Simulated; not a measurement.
This concerns the energy of the reaction as written. Reaction: 2 cell B + 4 H2O (gas) → cell A. The sign is products less reactants.

Cell A: a slab of TiO2 (rutile, P4₂/mnm) cut along (110), 72 atoms, rectangular cell of 5.93 × 6.57 Å (38.9 Å²), symmetry P2/m within 0.02 Å, 19.0 Å thick under 16 Å of vacuum, in-plane vectors held at the crystal's; planes from bottom to top: H | H3O2 | O2 | Ti4O4 | O2 × 2 | Ti4O4 | O2 × 2 | Ti4O4 | O2 × 2 | Ti4O4 | O2 × 2 | Ti4O4 | O2 | H3O2 | H; added, foreign or displaced atoms, above the top plane and below the bottom plane and within the planes: two times H bound to 1 O at 0.98 Å; two times H bound to 1 O at 0.96 Å; four times H bound to 1 O at 0.97 Å; spin state with PBE: run without spin, k-point mesh 4×4×1.
```yaml
crystal:
  lattice:
    - [5.92774, 0.00000, 0.00000]
    - [0.00000, 6.56659, 0.00000]
    - [0.00000, 0.00000, 34.76919]
  atoms:
    - { symbol: Ti, position: [0.00000, 0.50802, 0.31437] }
    - { symbol: Ti, position: [0.23566, 0.00617, 0.30922] }
    - { symbol: O, position: [0.00000, 0.99050, 0.34621] }
    - { symbol: O, position: [0.24551, 0.68991, 0.30682] }
    - { symbol: O, position: [0.00000, 0.01315, 0.27360] }
    - { symbol: O, position: [0.25526, 0.29975, 0.31092] }
    - { symbol: Ti, position: [0.00000, 0.99911, 0.40885] }
    - { symbol: Ti, position: [0.25638, 0.49964, 0.40543] }
    - { symbol: O, position: [0.00000, 0.49808, 0.44203] }
    - { symbol: O, position: [0.24980, 0.19376, 0.40424] }
    - { symbol: O, position: [0.00000, 0.50227, 0.36749] }
    - { symbol: O, position: [0.24939, 0.80447, 0.40530] }
    - { symbol: Ti, position: [0.00000, 0.50000, 0.50000] }
    - { symbol: Ti, position: [0.26013, 0.00000, 0.50000] }
    - { symbol: O, position: [0.00000, 0.99870, 0.53707] }
    - { symbol: O, position: [0.25056, 0.69464, 0.49978] }
    - { symbol: O, position: [0.00000, 0.00130, 0.46293] }
    - { symbol: O, position: [0.25056, 0.30536, 0.50022] }
    - { symbol: Ti, position: [0.00000, 0.00089, 0.59115] }
    - { symbol: Ti, position: [0.25638, 0.50036, 0.59457] }
    - { symbol: O, position: [0.00000, 0.49773, 0.63251] }
    - { symbol: O, position: [0.24939, 0.19553, 0.59470] }
    - { symbol: O, position: [0.00000, 0.50192, 0.55797] }
    - { symbol: O, position: [0.24980, 0.80624, 0.59576] }
    - { symbol: Ti, position: [0.00000, 0.49198, 0.68563] }
    - { symbol: Ti, position: [0.23566, 0.99383, 0.69078] }
    - { symbol: O, position: [0.00000, 0.98685, 0.72640] }
    - { symbol: O, position: [0.25526, 0.70025, 0.68908] }
    - { symbol: O, position: [0.00000, 0.00950, 0.65379] }
    - { symbol: O, position: [0.24551, 0.31009, 0.69318] }
    - { symbol: Ti, position: [0.50000, 0.49578, 0.30411] }
    - { symbol: Ti, position: [0.76434, 0.00617, 0.30922] }
    - { symbol: O, position: [0.50000, 0.99166, 0.34629] }
    - { symbol: O, position: [0.75449, 0.68991, 0.30682] }
    - { symbol: O, position: [0.50000, 0.99848, 0.27005] }
    - { symbol: O, position: [0.74474, 0.29975, 0.31092] }
    - { symbol: Ti, position: [0.50000, 0.99859, 0.40010] }
    - { symbol: Ti, position: [0.74362, 0.49964, 0.40543] }
    - { symbol: O, position: [0.50000, 0.49769, 0.44237] }
    - { symbol: O, position: [0.75020, 0.19376, 0.40424] }
    - { symbol: O, position: [0.50000, 0.50335, 0.36924] }
    - { symbol: O, position: [0.75061, 0.80447, 0.40530] }
    - { symbol: Ti, position: [0.50000, 0.50000, 0.50000] }
    - { symbol: Ti, position: [0.73987, 0.00000, 0.50000] }
    - { symbol: O, position: [0.50000, 0.99910, 0.53649] }
    - { symbol: O, position: [0.74944, 0.69464, 0.49978] }
    - { symbol: O, position: [0.50000, 0.00090, 0.46351] }
    - { symbol: O, position: [0.74944, 0.30536, 0.50022] }
    - { symbol: Ti, position: [0.50000, 0.00141, 0.59990] }
    - { symbol: Ti, position: [0.74362, 0.50036, 0.59457] }
    - { symbol: O, position: [0.50000, 0.49665, 0.63076] }
    - { symbol: O, position: [0.75061, 0.19553, 0.59470] }
    - { symbol: O, position: [0.50000, 0.50231, 0.55763] }
    - { symbol: O, position: [0.75020, 0.80624, 0.59576] }
    - { symbol: Ti, position: [0.50000, 0.50422, 0.69589] }
    - { symbol: Ti, position: [0.76434, 0.99383, 0.69078] }
    - { symbol: O, position: [0.50000, 0.00152, 0.72995] }
    - { symbol: O, position: [0.74474, 0.70025, 0.68908] }
    - { symbol: O, position: [0.50000, 0.00834, 0.65371] }
    - { symbol: O, position: [0.75449, 0.31009, 0.69318] }
    - { symbol: O, position: [0.00000, 0.57506, 0.74828] }
    - { symbol: H, position: [0.00000, 0.72367, 0.75175] }
    - { symbol: H, position: [0.00000, 0.50417, 0.77259] }
    - { symbol: O, position: [0.50000, 0.51326, 0.74909] }
    - { symbol: H, position: [0.50000, 0.65181, 0.75907] }
    - { symbol: H, position: [0.50000, 0.12020, 0.74671] }
    - { symbol: O, position: [0.00000, 0.42494, 0.25172] }
    - { symbol: H, position: [0.00000, 0.27633, 0.24825] }
    - { symbol: H, position: [0.00000, 0.49583, 0.22741] }
    - { symbol: O, position: [0.50000, 0.48674, 0.25091] }
    - { symbol: H, position: [0.50000, 0.34819, 0.24093] }
    - { symbol: H, position: [0.50000, 0.87980, 0.25329] }
```

Cell B: a slab of TiO2 (rutile, P4₂/mnm) cut along (110), 30 atoms, rectangular cell of 2.96 × 6.57 Å (19.5 Å²), symmetry Pmmm within 0.02 Å, 15.7 Å thick under 16 Å of vacuum, in-plane vectors held at the crystal's; planes from bottom to top: (O | Ti2O2 | O) × 5; all atoms within 0.5 Å of the crystal's sites, in a cell too small to show a reconstruction; spin state with PBE: run without spin, k-point mesh 7×4×1.
```yaml
crystal:
  lattice:
    - [2.96387, 0.00000, 0.00000]
    - [0.00000, 6.56659, 0.00000]
    - [0.00000, 0.00000, 31.69468]
  atoms:
    - { symbol: Ti, position: [0.00000, 0.50000, 0.29771] }
    - { symbol: Ti, position: [0.50000, 0.00000, 0.28612] }
    - { symbol: O, position: [0.00000, 0.00000, 0.33332] }
    - { symbol: O, position: [0.50000, 0.68686, 0.28721] }
    - { symbol: O, position: [0.00000, 0.00000, 0.25232] }
    - { symbol: O, position: [0.50000, 0.31314, 0.28721] }
    - { symbol: Ti, position: [0.00000, 0.00000, 0.39229] }
    - { symbol: Ti, position: [0.50000, 0.50000, 0.39856] }
    - { symbol: O, position: [0.00000, 0.50000, 0.43623] }
    - { symbol: O, position: [0.50000, 0.19993, 0.39579] }
    - { symbol: O, position: [0.00000, 0.50000, 0.35510] }
    - { symbol: O, position: [0.50000, 0.80007, 0.39579] }
    - { symbol: Ti, position: [0.00000, 0.50000, 0.50000] }
    - { symbol: Ti, position: [0.50000, 0.00000, 0.50000] }
    - { symbol: O, position: [0.00000, 0.00000, 0.54047] }
    - { symbol: O, position: [0.50000, 0.69099, 0.50000] }
    - { symbol: O, position: [0.00000, 0.00000, 0.45953] }
    - { symbol: O, position: [0.50000, 0.30901, 0.50000] }
    - { symbol: Ti, position: [0.00000, 0.00000, 0.60771] }
    - { symbol: Ti, position: [0.50000, 0.50000, 0.60144] }
    - { symbol: O, position: [0.00000, 0.50000, 0.64490] }
    - { symbol: O, position: [0.50000, 0.19993, 0.60421] }
    - { symbol: O, position: [0.00000, 0.50000, 0.56377] }
    - { symbol: O, position: [0.50000, 0.80007, 0.60421] }
    - { symbol: Ti, position: [0.00000, 0.50000, 0.70229] }
    - { symbol: Ti, position: [0.50000, 0.00000, 0.71388] }
    - { symbol: O, position: [0.00000, 0.00000, 0.74768] }
    - { symbol: O, position: [0.50000, 0.68686, 0.71279] }
    - { symbol: O, position: [0.00000, 0.00000, 0.66668] }
    - { symbol: O, position: [0.50000, 0.31314, 0.71279] }
```

Reference: an isolated H2O molecule (singlet) in a box of 11 × 13 × 13 Å.

Computed with an electronic-structure code (plane waves, PAW), the program's default PAW set, cutoff 420 eV, 500 eV for r2SCAN. The structures are at rest with PBE, within the held lattices; other levels are single points on them. HSE06 runs on coarser k-point meshes, mended by the PBE difference between the two meshes. Neutral cells; Fermi-Dirac smearing of at most 0.05 eV in the solids, energies taken to zero width. The lattices are those relaxed with PBE, so at other levels the solids can be strained, which adds to the spread. Larger cells are relaxed from a start prepared with the learned potential CHGNet, on a coarser mesh till forces fall under 0.03 eV/Å, which some starts already meet. A dispersion term (D3(BJ), or D4 for r2SCAN) was computed beside these levels and is taken off wherever the name lacks it. No zero-point or thermal terms. Cells are local rest points, mostly with their start's symmetry. No correction for cell size. The cells' k-point meshes differ in density, so the last digit is unsettled. Cell A has symmetry P2/m within 0.02 Å and got no random move, so less symmetric positions, which may lie lower, weren't tried.

What value does r2SCAN give?

-3.26 eV, for 2 cell B + 4 H2O (gas) → cell A.

How does the value move with the functional?


| Functional | value (eV) | less r2SCAN |
|---|---|---|
| PBE | -2.16 | 1.10 |
| HSE06 | -2.63 | 0.63 |

The levels shown span 1.10 eV, from r2SCAN (-3.26) to PBE (-2.16).

The program is a code for electronic structure.
